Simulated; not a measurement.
Results of r²SCAN+SOC (plane waves, PAW) for BaN (model structure, from the ZnS type, F-43m, No. 216).

Input:

Input:
```yaml
crystal:
  lattice:
    - [0.0, 2.9765436654, 2.9765436654]
    - [2.9765436654, 0.0, 2.9765436654]
    - [2.9765436654, 2.9765436654, 0.0]
  atoms:
    - { symbol: Ba, position: [0.0, 0.0, 0.0] }
    - { symbol: N, position: [0.75, 0.75, 0.75] }
basis:
  ecutwfc: 560
  ecutrho_ratio: 4
  xc_grid: 3
kpoints:
  mp_grid: { grid: [16, 16, 16] }
hamiltonian:
  xc: r2scan
  dispersion: none
  pseudopotentials: { kind: paw }
scf:
  occupations: { method: fermi_dirac, width: 0.05 }
  convergence: { dr2_threshold: 0.0000000002 }
output:
  forces: true
  stress: true
  eigenvalues: true
magnetization:
  noncollinear: true
  spin_orbit: true
```

Question: How many irreducible k-points, plane waves at Γ does the program set up, and what pressure does the run end with?

Answer: 145 irreducible k-points, 1591 plane waves at Γ; P = 1.92 GPa, so the cell is compressed and would expand at this level in the non-magnetic state that was run.

From the output:

```
Crystal: 2 atoms, lattice volume = 52.743 Å³
Basis set: ecut = 560 eV, 1591 PW (Γ), exchange–correlation on 108×108×108 points (27 copies of the dense FFT grid, shifted against one another)
Bands: 24, of which v1, the nominal top of the filled ones, is band 15 counted from 1 (14 counted from 0)
Symmetry: 24 space group operations + 24 with time reversal
k-points: 145 of 4096 (time reversal used)
Initial density: superposition of atomic densities (chi_scale 0.1, normalization cell, long waves kept (reshape's long-wave potential 0.00 eV rms))
Functional: x = r2scan, c = r2scan; τ floored in thin density (d = 2e-4 eV/Å³)
spin=Noncollinear: Kerker preconditioning applied to the charge; magnetization (m_x, m_y, m_z) channels mix plain (no charge-response kernel on spin).
SCF 1 converged in 11 iterations: F = -6335.545913 eV  dr2 = 4.27e-12
SCF converged after 11 iterations
Free energy (F): -6335.545913 eV
Internal energy: -6335.517284 eV  (E = F + TS)
E sigma→0 (E₀):  -6335.531599 eV
Fermi energy:    6.269829 eV
--- Forces (eV/Å), atoms counted from 1 ---
  atom   1  Ba    -0.00000000     0.00000000    -0.00000000
  atom   2  N      0.00000000    -0.00000000     0.00000000
--- Stress (GPa, compression-positive) ---
        1.917065       0.000000      -0.000000
       -0.000000       1.917065       0.000000
       -0.000000       0.000000       1.917065
  P = ⅓ Tr σ = 1.9171 GPa (19.171 kbar)
```

The PAW data were made under PBE.

No starting moment was set, so the run stays non-magnetic. With an odd number of electrons and holes in the N 2p bands, a magnetic state may lie lower and have another pressure; it wasn't tried here.

Note: the cell keeps the symmetry of its start, so it can be a saddle point. Note: cell and atoms aren't relaxed at this level (pressure 1.9 GPa).

Computing time: around 2.6 core-minutes (rough).

A model structure was made by putting elements into a prototype or built by hand; it is no filed structure, need not be a known phase, and can be a saddle point held by its symmetry.

The program is a quantum-chemistry and plane-wave code.
